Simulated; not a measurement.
Starting geometry of a relaxation of a model of amorphous Si36Ge12, as a machine-learned potential (CHGNet) left it. It is a model cell: composition and starting density were chosen by hand, and all elements were melted together.

```yaml
crystal:
  lattice:
    - [10.21836, 0.00000, 0.00000]
    - [0.00000, 10.21836, 0.00000]
    - [0.00000, 0.00000, 10.21836]
  atoms:
    - { symbol: Si, position: [0.91792, 0.41639, 0.83539] }
    - { symbol: Si, position: [0.78175, 0.33713, 0.49807] }
    - { symbol: Si, position: [0.28941, 0.72630, 0.58370] }
    - { symbol: Si, position: [0.40403, 0.34631, 0.17959] }
    - { symbol: Si, position: [0.28408, 0.35974, 0.98215] }
    - { symbol: Si, position: [0.14703, 0.88711, 0.28568] }
    - { symbol: Si, position: [0.41927, 0.49473, 0.84670] }
    - { symbol: Si, position: [0.90449, 0.76168, 0.67978] }
    - { symbol: Si, position: [0.36252, 0.72191, 0.80365] }
    - { symbol: Si, position: [0.50964, 0.14169, 0.19346] }
    - { symbol: Si, position: [0.47562, 0.34702, 0.67851] }
    - { symbol: Si, position: [0.76624, 0.11301, 0.58093] }
    - { symbol: Si, position: [0.47455, 0.69737, 0.23939] }
    - { symbol: Si, position: [0.26694, 0.92993, 0.47658] }
    - { symbol: Si, position: [0.88625, 0.00231, 0.04607] }
    - { symbol: Si, position: [0.45173, 0.06032, 0.41216] }
    - { symbol: Si, position: [0.94832, 0.99133, 0.67885] }
    - { symbol: Si, position: [0.72956, 0.30677, 0.90435] }
    - { symbol: Si, position: [0.64943, 0.95214, 0.45850] }
    - { symbol: Si, position: [0.03220, 0.64300, 0.02765] }
    - { symbol: Si, position: [0.71974, 0.73876, 0.54548] }
    - { symbol: Si, position: [0.09182, 0.51138, 0.39525] }
    - { symbol: Si, position: [0.41285, 0.01273, 0.02978] }
    - { symbol: Si, position: [0.31205, 0.83573, 0.13527] }
    - { symbol: Si, position: [0.63219, 0.51012, 0.94275] }
    - { symbol: Si, position: [0.76723, 0.43962, 0.28995] }
    - { symbol: Si, position: [0.84080, 0.65758, 0.88946] }
    - { symbol: Si, position: [0.66299, 0.82703, 0.25350] }
    - { symbol: Si, position: [0.34454, 0.24120, 0.52137] }
    - { symbol: Si, position: [0.07858, 0.63192, 0.59535] }
    - { symbol: Si, position: [0.30009, 0.41296, 0.37394] }
    - { symbol: Si, position: [0.18982, 0.78754, 0.94437] }
    - { symbol: Si, position: [0.42195, 0.59717, 0.44276] }
    - { symbol: Si, position: [0.57574, 0.49991, 0.16448] }
    - { symbol: Si, position: [0.06413, 0.41846, 0.01202] }
    - { symbol: Si, position: [0.03295, 0.68802, 0.25635] }
    - { symbol: Ge, position: [0.61301, 0.16432, 0.75923] }
    - { symbol: Ge, position: [0.81638, 0.67093, 0.33768] }
    - { symbol: Ge, position: [0.61552, 0.50559, 0.56289] }
    - { symbol: Ge, position: [0.98666, 0.06169, 0.25565] }
    - { symbol: Ge, position: [0.26566, 0.13919, 0.89043] }
    - { symbol: Ge, position: [0.74349, 0.18250, 0.10581] }
    - { symbol: Ge, position: [0.98798, 0.40258, 0.60611] }
    - { symbol: Ge, position: [0.72688, 0.83449, 0.01505] }
    - { symbol: Ge, position: [0.06309, 0.99799, 0.89185] }
    - { symbol: Ge, position: [0.94935, 0.31529, 0.19529] }
    - { symbol: Ge, position: [0.14716, 0.10448, 0.59665] }
    - { symbol: Ge, position: [0.53625, 0.89330, 0.86054] }
```

Method: PBE, scalar-relativistic without spin-orbit coupling (plane waves to 420 eV, PAW). Sampling: one k-point at (1/4, 1/4, 1/4); Fermi-Dirac width 0.05 eV; no spin polarisation. One k-point is coarse where levels lie close to the Fermi energy, as here: forces can move by some tenths of an eV/Å on a denser mesh. The cell may change its shape at fixed volume.

Bonds are counted up to Si-Si 2.70 Å, Si-Ge 2.80 Å, Ge-Ge 2.85 Å.

What does the relaxation do?

The energy falls by 61 meV/atom in 13 steps, and the largest force component goes from 0.91 to 0.019 eV/Å. Self-consistency was reached. Stress components of up to 2.8 GPa stay. Mean coordination at one set of cut-offs (metal atoms count anions alone where O, N, F or Cl are present): Si 4.03 to 4.03, Ge 3.58 to 3.92. A later run seeded with moments lost them.

How do the atoms move (Å, apart from the cell's own change and a common shift)?


```
atom     dx     dy     dz
----  -----  -----  -----
Ge46   0.55   0.15   0.30
Ge40  -0.23   0.20   0.47
Ge43   0.08  -0.48   0.23
Si30  -0.01  -0.43  -0.22
Ge47   0.26   0.26   0.31
Si22   0.07   0.03  -0.44
Si15   0.07   0.16   0.39
Si27  -0.03  -0.35  -0.21
Si26   0.11  -0.29  -0.20
Si1    0.01  -0.34   0.13
Ge42  -0.30   0.02   0.20
Ge45  -0.24   0.15   0.13
Ge44   0.03   0.27   0.09
Si36  -0.11   0.23  -0.13
Ge48  -0.05   0.27   0.01
Ge41  -0.22   0.06  -0.13
Si8    0.10  -0.21  -0.07
Si21   0.13  -0.18  -0.05
Si6   -0.03   0.22   0.00
Si9   -0.12   0.17  -0.06
Si18  -0.05  -0.19   0.08
Si10  -0.15  -0.14   0.05
Si31   0.12   0.11  -0.13
Si20  -0.18   0.06  -0.04
Si32  -0.17   0.07  -0.03
Si28  -0.04   0.15  -0.11
Si24  -0.18   0.02  -0.04
Ge38  -0.08  -0.08  -0.14
Ge37   0.04  -0.15  -0.07
Si17   0.15  -0.07   0.02
Si3   -0.09  -0.14   0.00
Si23  -0.16   0.02  -0.02
Si29   0.08   0.13  -0.01
Si33   0.12   0.06  -0.06
Si5    0.07   0.11  -0.06
Si4    0.06   0.07  -0.10
Si13   0.01   0.13   0.01
Si7    0.00   0.13  -0.01
Si34   0.06   0.06  -0.09
Si12   0.06  -0.11  -0.01
Si19   0.07  -0.10  -0.03
Si2    0.10  -0.04  -0.06
Si16  -0.04  -0.08   0.08
Si35   0.08  -0.05   0.06
Si11   0.08   0.07   0.02
Si14  -0.08  -0.01   0.03
Si25   0.01   0.03  -0.08
Ge39   0.06   0.00   0.01
```
